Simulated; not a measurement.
Most stable of the computed structures of the (111)B surface of zinc-blende InAs (As plane on top) against the chemical potentials. Δμ(H) counts from half an H2 molecule at 0 K; Δμ(In) runs from -0.48 eV (As-rich) to 0 (In-rich), a span set by the bulk's formation energy. Candidates: In trimer, 2x2 (3 In–In bonds formed; 3 In–In bonds broke); 2x2 In adatom at H3; H on every top atom [spin start, no net moment]; 2x2 with 1 H on 4 top atoms [spin, 1.5 μB a cell]; 2x2 with 3 H on 4 top atoms; 2x2 In adatom at T4; relaxed from the ideal As-terminated 1x1 (like top atoms buckled by 0.7 Å) [spin, 3.0 μB a cell]; 2x2 As vacancy; 2x2 As adatom at T4 (3 As–As bonds formed); 2x2 with 2 H on 4 top atoms [spin start, no net moment]. Reservoirs: In: tetragonal indium, As: rhombohedral As. These are constructed structures in small cells; real faces may alloy, dewet or reconstruct in larger ones, and not all known structures of the face are among them: the 2x2 As trimer, known from As-rich (111)B faces of III-V crystals, is missing, so the As-rich side shows only the best of the structures listed here. Slabs of about 15 Å with all that they carry, Fermi-Dirac smearing of 0.025 eV. Bottom of the slabs: H caps. Relaxed from the named starts with such symmetry as they have, on meshes of like density; energies extrapolated to zero smearing; no spin-orbit coupling, no U. Spin-polarised runs, if any, are marked in brackets, and their order is one that fits the cell; the others ran without spin.

These are PBE (plane waves to 420 eV, PAW) values and carry that method's errors.

```
Δμ(H) (eV)            Δμ(In) = -0.48 eV            Δμ(In) = -0.36 eV            Δμ(In) = -0.24 eV            Δμ(In) = -0.12 eV             Δμ(In) = 0.00 eV
----------  ---------------------------  ---------------------------  ---------------------------  ---------------------------  ---------------------------
-2.0                2x2 In adatom at H3          2x2 In adatom at H3          2x2 In adatom at H3               In trimer, 2x2               In trimer, 2x2
-1.5                2x2 In adatom at H3          2x2 In adatom at H3          2x2 In adatom at H3               In trimer, 2x2               In trimer, 2x2
-1.0                2x2 In adatom at H3          2x2 In adatom at H3          2x2 In adatom at H3               In trimer, 2x2               In trimer, 2x2
-0.5        2x2 with 3 H on 4 top atoms  2x2 with 3 H on 4 top atoms          2x2 In adatom at H3               In trimer, 2x2               In trimer, 2x2
0.0         2x2 with 3 H on 4 top atoms  2x2 with 3 H on 4 top atoms  2x2 with 3 H on 4 top atoms  2x2 with 3 H on 4 top atoms  2x2 with 3 H on 4 top atoms
```
